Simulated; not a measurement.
Start of a relaxation of (V,Cr)2AlC alloy cell Al4Cr7VC4 (211 MAX phase start), prepared with a machine-learned potential:

```
CELL_PARAMETERS angstrom
      2.84278     0.00000     0.00000
      0.00000     4.92318    -0.00010
      0.00000    -0.00025    12.71473
ATOMIC_POSITIONS crystal
  Cr 0.00000 0.33293 0.08453
  Cr 0.50000 0.83375 0.08447
  Cr 0.50000 0.16692 0.91437
  Cr 0.00000 0.66641 0.91441
  Cr 0.50000 0.16668 0.58695
  Cr 0.00000 0.66621 0.58658
  Cr 0.00000 0.33402 0.41390
  V  0.50000 0.83252 0.41347
  Al 0.00000 0.33359 0.75054
  Al 0.50000 0.83315 0.75028
  Al 0.50000 0.16868 0.24954
  Al 0.00000 0.66498 0.24819
  C  0.00000 0.99998 0.99941
  C  0.50000 0.50002 0.99964
  C  0.00000 0.00451 0.50170
  C  0.50000 0.49565 0.50202
```

All values below come from PBE (plane waves to 420 eV, PAW). No spin–orbit coupling; the runs are not spin-polarised. Its k-point mesh 10×6×3, Fermi–Dirac width 0.05 eV.

Held fixed: nothing of the cell; free forces relaxed under 0.03 eV/Å.

**Question.** What does it relax into, and how much energy is released?

**Answer.** The energy falls by 0.041 eV, and the end has space group Pm, which the start had and the run cannot lower.

```
CELL_PARAMETERS angstrom
      2.84947     0.00000     0.00000
      0.00000     4.93627    -0.00061
      0.00000    -0.00158    12.74801
ATOMIC_POSITIONS crystal
  Cr 0.00000 0.33362 0.08249
  Cr 0.50000 0.83315 0.08386
  Cr 0.50000 0.16621 0.91575
  Cr 0.00000 0.66778 0.91555
  Cr 0.50000 0.16623 0.58536
  Cr 0.00000 0.66616 0.58592
  Cr 0.00000 0.33326 0.41653
  V  0.50000 0.83378 0.41463
  Al 0.00000 0.33319 0.75105
  Al 0.50000 0.83327 0.75072
  Al 0.50000 0.17134 0.24811
  Al 0.00000 0.66200 0.24629
  C  0.00000 0.99989 0.99965
  C  0.50000 0.50042 0.99915
  C  0.00000 0.00101 0.50289
  C  0.50000 0.49869 0.50205
```
